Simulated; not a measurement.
Start of a relaxation of (InSb)7/(HgSe)7 zinc blende (110) superlattice on InSb (the substrate's cell is 0.3 % off cubic on its mesh, so the two in-plane strains differ):

```
CELL_PARAMETERS angstrom
      4.69647     0.00000     0.00000
      0.00000     6.62475     0.00000
      0.00000     0.00000    31.40012
ATOMIC_POSITIONS crystal
  In 0.00000 0.00000 0.00000
  Sb 0.50000 0.25000 0.00000
  In 0.50000 0.50000 0.07478
  Sb 0.00000 0.75000 0.07478
  In 0.00000 0.00000 0.14957
  Sb 0.50000 0.25000 0.14957
  In 0.50000 0.50000 0.22435
  Sb 0.00000 0.75000 0.22435
  In 0.00000 0.00000 0.29914
  Sb 0.50000 0.25000 0.29914
  In 0.50000 0.50000 0.37392
  Sb 0.00000 0.75000 0.37392
  In 0.00000 0.00000 0.44871
  Sb 0.50000 0.25000 0.44871
  Hg 0.50000 0.50000 0.52013
  Se 0.00000 0.75000 0.52013
  Hg 0.00000 0.00000 0.58821
  Se 0.50000 0.25000 0.58821
  Hg 0.50000 0.50000 0.65628
  Se 0.00000 0.75000 0.65628
  Hg 0.00000 0.00000 0.72435
  Se 0.50000 0.25000 0.72435
  Hg 0.50000 0.50000 0.79243
  Se 0.00000 0.75000 0.79243
  Hg 0.00000 0.00000 0.86050
  Se 0.50000 0.25000 0.86050
  Hg 0.50000 0.50000 0.92857
  Se 0.00000 0.75000 0.92857
```

These are PBE (plane waves to 420 eV, PAW) values and carry that method's errors. No spin–orbit coupling. Its k-point mesh 7×5×1, Fermi–Dirac width 0.01 eV.

Held fixed: cell quantities a, b, angles; free forces relaxed under 0.02 eV/Å.

What does it relax into, and how much energy is released?

The energy falls by 0.141 eV, and the end has space group Pmm2, which the start had and the run cannot lower.

```
CELL_PARAMETERS angstrom
      4.69647     0.00000     0.00000
      0.00000     6.62475     0.00000
      0.00000     0.00000    31.23030
ATOMIC_POSITIONS crystal
  In 0.00000 0.98389 0.99731
  Sb 0.50000 0.23465 0.99917
  In 0.50000 0.47968 0.07446
  Sb 0.00000 0.73152 0.07295
  In 0.00000 0.98059 0.14852
  Sb 0.50000 0.23141 0.14957
  In 0.50000 0.48200 0.22435
  Sb 0.00000 0.73277 0.22435
  In 0.00000 0.98059 0.30018
  Sb 0.50000 0.23141 0.29914
  In 0.50000 0.47968 0.37424
  Sb 0.00000 0.73152 0.37575
  In 0.00000 0.98389 0.45140
  Sb 0.50000 0.23465 0.44953
  Hg 0.50000 0.50944 0.51730
  Se 0.00000 0.75589 0.52210
  Hg 0.00000 0.03524 0.59001
  Se 0.50000 0.26316 0.58939
  Hg 0.50000 0.52918 0.65694
  Se 0.00000 0.76294 0.65628
  Hg 0.00000 0.02810 0.72435
  Se 0.50000 0.26193 0.72435
  Hg 0.50000 0.52918 0.79177
  Se 0.00000 0.76294 0.79243
  Hg 0.00000 0.03524 0.85869
  Se 0.50000 0.26316 0.85932
  Hg 0.50000 0.50944 0.93141
  Se 0.00000 0.75589 0.92660
```
